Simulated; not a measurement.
Start from ZrN in the rock salt structure (space group Fm-3m, No. 225; a = 4.595 Å).

The other end (x = 1) is YN in the rock salt structure (space group Fm-3m, No. 225): 14.76 Å³/atom, gap 0.21 eV.

Calculations: PBE (plane waves to 420 eV, PAW, no SOC), earlier PAW set.

Y replaces a fraction x of Zr; each row is one arrangement (x, atoms in the cell, starting space group or random), fully relaxed.

One change was made to it. Results:

The mixing energy is +0.02 eV/atom (to 0.01 eV only: unlike meshes or grids); the mean first-shell distances comes out as Zr–N 2.327 Å (end compound 2.298 Å), Y–N 2.343 Å (end compound 2.453 Å); the volume per atom rises by 0.53 Å³ (12.13 Å³ → 12.66 Å³).

Which change produced these results?
A. x(Y) = 0.75, 8 atoms, Pm-3m
B. x(Y) = 0.5, 8 atoms, C2/m
C. x(Y) = 0.25, 8 atoms, I4/mmm

C, x(Y) = 0.25, 8 atoms, I4/mmm. For comparison, the mean first-shell distances in the other runs: x(Y) = 0.5, 8 atoms, C2/m gives Zr–N 2.330 Å (end compound 2.298 Å), Y–N 2.405 Å (end compound 2.453 Å); x(Y) = 0.75, 8 atoms, Pm-3m gives Zr–N 2.407 Å (end compound 2.298 Å), Y–N 2.407 Å (end compound 2.453 Å).

These are small ordered cells, not random alloys; other orderings at the same x differ. No phonon test of stability was made. All final runs are without spin polarisation. An odd electron count without spin: YZr3N4, ZrN and Y3ZrN4. A zero or small gap of YN can be the functional's error rather than a property of the material.

The program is a quantum-chemistry and plane-wave code.
